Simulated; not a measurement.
# Response to strain in CdTe

Start from CdTe in the zinc blende structure (space group F-43m, No. 216).

```
CELL_PARAMETERS angstrom
      0.00000     3.30901     3.30901
      3.30901     0.00000     3.30901
      3.30901     3.30901     0.00000
ATOMIC_POSITIONS crystal
  Cd 0.00000 0.00000 0.00000
  Te 0.25000 0.25000 0.25000
```

Cartesian axes are those of the cell as printed.

Strains are applied to the cell and any free atomic positions relax; under biaxial strain the out-of-plane vector relaxes too.

Calculations: DFT with PBE, PAW potentials and a 420 eV plane-wave cutoff, no spin-orbit coupling.

Notes on the quantities. energy relative to the base: free energy F.

| biaxial strain, plane normal [111], relaxed out of plane (%) | energy relative to the base (meV/atom) |
|---|---|
| -2.5 | 9.6 |
| -2.08 | 6.6 |
| -1.67 | ? |
| -1.25 | 2.4 |
| -0.83 | 1.0 |
| -0.42 | 0.3 |
| 0 | 0.0 |

Problem. Fit ΔE = Aε² + Bε³ (ε in %) to the rows shown and predict the withheld row.

Solution. Least squares on the printed values gives A = 1.50 and B = -0.015 meV/atom (largest residual 0.0 meV/atom); this predicts 4.2 meV/atom, and the run gives 4.2 meV/atom, in agreement.

Whether these cells are dynamically stable was not tested.
